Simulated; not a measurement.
Density of states of AlP (F-43m) below the valence band maximum, HSE06, rigid bands; cell volume 40.9 Å³.

| energy from edge (eV) | 10⁻³ states/eV/cell |
|---|---|
| 0.006 | 82.5 |
| 0.031 | 178 |
| 0.056 | 230 |
| 0.081 | 272 |
| 0.106 | 306 |
| 0.131 | 335 |
| 0.156 | 368 |
| 0.181 | 392 |
| 0.206 | 419 |
| 0.231 | 445 |
| 0.256 | 468 |
| 0.281 | 494 |
| 0.319 | 529 |
| 0.344 | 551 |
| 0.369 | 578 |
| 0.394 | 601 |
| 0.419 | 626 |
| 0.444 | 651 |
| 0.469 | 678 |
| 0.494 | 705 |
| 0.519 | 731 |
| 0.544 | 760 |
| 0.569 | 791 |
| 0.594 | 821 |

**Question.** What effective density of states at 300 K does this give (∫ g(E) exp(−E/k_BT) dE, both spins, divided by the cell's size)?

**Answer.** 9.2e19 cm⁻³, a density-of-states mass of 2.4 mₑ, valleys and band degeneracy included.

Spin-orbit coupling is left out; where it splits the top of the valence band, N_v and the p-type Seebeck coefficient come out somewhat high without it. Geometry: cell and atoms relaxed with PBEsol.
